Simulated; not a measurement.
SnSe (model structure, started from the GeS type, Pnma, No. 62, 8 atoms in the cell)

The numbers are results of PBE-D3(BJ) (plane waves, PAW), not measurements. In the relaxed structure an interatomic distance lies near a switch of the dispersion term, which can move the cell.

Numerical settings: plane-wave cutoff 500 eV, 4×10×8 k mesh (along the axes of the cell as run), Fermi–Dirac smearing 0.05 eV, scalar-relativistic PAW data made under PBE.

Cell (relaxed at this level):

```yaml
crystal:
  lattice:
    - [11.49010, 0.00000, 0.00000]
    - [0.00000, 4.16878, 0.00000]
    - [0.00000, 0.00000, 4.38390]
  atoms:
    - { symbol: Sn, position: [0.11790, 0.25000, 0.09507] }
    - { symbol: Sn, position: [0.38210, 0.75000, 0.59507] }
    - { symbol: Sn, position: [0.88210, 0.75000, 0.90493] }
    - { symbol: Sn, position: [0.61790, 0.25000, 0.40493] }
    - { symbol: Se, position: [0.85708, 0.25000, 0.47694] }
    - { symbol: Se, position: [0.64292, 0.75000, 0.97694] }
    - { symbol: Se, position: [0.14292, 0.75000, 0.52306] }
    - { symbol: Se, position: [0.35708, 0.25000, 0.02306] }
```

```
Property                        Value
--------  ---------------------------
band gap  0.55 eV (on the SCF k mesh)
```

Spin–orbit coupling is not included.

Computing time: around 8 core-minutes (rough).

A model structure was made by putting elements into a prototype or built by hand; here it ended with the formula and space group of a phase in our tables.
